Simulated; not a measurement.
Consider PbO2 in the rutile structure (space group P4_2/mnm, No. 136; a = 5.0816 Å, c = 3.4436 Å).

(Cell as relaxed with PBE.)

Levels (PAW): PBE (420 eV, no spin-orbit coupling); PBEsol (420 eV, no spin-orbit coupling).

Each level relaxes its own structure.

```tsv
base	PBE	PBEsol
volume per atom	14.82 Å³	14.20 Å³
lattice parameter a	5.082 Å	4.998 Å
band gap	zero	zero
```

One thing is altered: a hydrostatic pressure of 5 GPa.

```csv
quantity,PBE,PBEsol
lattice parameter a,4.984 Å,4.915 Å
c/a ratio,0.689,0.692
```

PBE's lattice parameter a lies 0.069 Å above PBEsol's (1.4 %); PBE's c/a ratio lies 0.003 below PBEsol's. Neither level is exact; PBEsol is the comparison here, not a measurement.

Spin-orbit coupling, missing from the scalar runs, can matter with Pb. Load acts through the strain it causes; cell and atoms are relaxed under it. No phonon test of stability was made. Competing high-pressure phases were not computed. The final runs are not spin-polarised. Gaps under 0.05 eV, about the width of the smearing, are given as zero. A zero or small gap of PbO2 can be the functional's error rather than a property of the material.
